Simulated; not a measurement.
Start of a relaxation of (MgS)7/(ZnS)7 zinc blende (001) superlattice on MgS (MgS held in this type, which need not be the stable form):

```yaml
crystal:
  lattice:
    - [4.02922, 0.00000, 0.00000]
    - [0.00000, 4.02922, 0.00000]
    - [0.00000, 0.00000, 38.39993]
  atoms:
    - { symbol: Mg, position: [0.00000, 0.00000, 0.00000] }
    - { symbol: S, position: [0.50000, 0.00000, 0.03710] }
    - { symbol: Mg, position: [0.50000, 0.50000, 0.07419] }
    - { symbol: S, position: [0.00000, 0.50000, 0.11129] }
    - { symbol: Mg, position: [0.00000, 0.00000, 0.14839] }
    - { symbol: S, position: [0.50000, 0.00000, 0.18549] }
    - { symbol: Mg, position: [0.50000, 0.50000, 0.22258] }
    - { symbol: S, position: [0.00000, 0.50000, 0.25968] }
    - { symbol: Mg, position: [0.00000, 0.00000, 0.29678] }
    - { symbol: S, position: [0.50000, 0.00000, 0.33388] }
    - { symbol: Mg, position: [0.50000, 0.50000, 0.37097] }
    - { symbol: S, position: [0.00000, 0.50000, 0.40807] }
    - { symbol: Mg, position: [0.00000, 0.00000, 0.44517] }
    - { symbol: S, position: [0.50000, 0.00000, 0.48226] }
    - { symbol: Zn, position: [0.50000, 0.50000, 0.51660] }
    - { symbol: S, position: [0.00000, 0.50000, 0.55093] }
    - { symbol: Zn, position: [0.00000, 0.00000, 0.58526] }
    - { symbol: S, position: [0.50000, 0.00000, 0.61959] }
    - { symbol: Zn, position: [0.50000, 0.50000, 0.65392] }
    - { symbol: S, position: [0.00000, 0.50000, 0.68825] }
    - { symbol: Zn, position: [0.00000, 0.00000, 0.72258] }
    - { symbol: S, position: [0.50000, 0.00000, 0.75692] }
    - { symbol: Zn, position: [0.50000, 0.50000, 0.79125] }
    - { symbol: S, position: [0.00000, 0.50000, 0.82558] }
    - { symbol: Zn, position: [0.00000, 0.00000, 0.85991] }
    - { symbol: S, position: [0.50000, 0.00000, 0.89424] }
    - { symbol: Zn, position: [0.50000, 0.50000, 0.92857] }
    - { symbol: S, position: [0.00000, 0.50000, 0.96290] }
```

Method: PBE (plane waves to 420 eV, PAW). No spin–orbit coupling. Its k-point mesh 6×6×1, Fermi–Dirac width 0.01 eV.

Held fixed: cell quantities a, b, angles; free forces relaxed under 0.02 eV/Å.

Q: What does it relax into, and how much energy is released?

A: The energy falls by 0.042 eV, and the end has space group P-4m2, which the start had and the run cannot lower.

```yaml
crystal:
  lattice:
    - [4.02922, 0.00000, 0.00000]
    - [0.00000, 4.02922, 0.00000]
    - [0.00000, 0.00000, 37.91170]
  atoms:
    - { symbol: Mg, position: [0.00000, 0.00000, 0.99730] }
    - { symbol: S, position: [0.50000, 0.00000, 0.03484] }
    - { symbol: Mg, position: [0.50000, 0.50000, 0.07239] }
    - { symbol: S, position: [0.00000, 0.50000, 0.10994] }
    - { symbol: Mg, position: [0.00000, 0.00000, 0.14749] }
    - { symbol: S, position: [0.50000, 0.00000, 0.18504] }
    - { symbol: Mg, position: [0.50000, 0.50000, 0.22258] }
    - { symbol: S, position: [0.00000, 0.50000, 0.26013] }
    - { symbol: Mg, position: [0.00000, 0.00000, 0.29768] }
    - { symbol: S, position: [0.50000, 0.00000, 0.33522] }
    - { symbol: Mg, position: [0.50000, 0.50000, 0.37278] }
    - { symbol: S, position: [0.00000, 0.50000, 0.41033] }
    - { symbol: Mg, position: [0.00000, 0.00000, 0.44786] }
    - { symbol: S, position: [0.50000, 0.00000, 0.48526] }
    - { symbol: Zn, position: [0.50000, 0.50000, 0.51922] }
    - { symbol: S, position: [0.00000, 0.50000, 0.55317] }
    - { symbol: Zn, position: [0.00000, 0.00000, 0.58704] }
    - { symbol: S, position: [0.50000, 0.00000, 0.62093] }
    - { symbol: Zn, position: [0.50000, 0.50000, 0.65482] }
    - { symbol: S, position: [0.00000, 0.50000, 0.68870] }
    - { symbol: Zn, position: [0.00000, 0.00000, 0.72258] }
    - { symbol: S, position: [0.50000, 0.00000, 0.75647] }
    - { symbol: Zn, position: [0.50000, 0.50000, 0.79035] }
    - { symbol: S, position: [0.00000, 0.50000, 0.82423] }
    - { symbol: Zn, position: [0.00000, 0.00000, 0.85813] }
    - { symbol: S, position: [0.50000, 0.00000, 0.89199] }
    - { symbol: Zn, position: [0.50000, 0.50000, 0.92594] }
    - { symbol: S, position: [0.00000, 0.50000, 0.95991] }
```
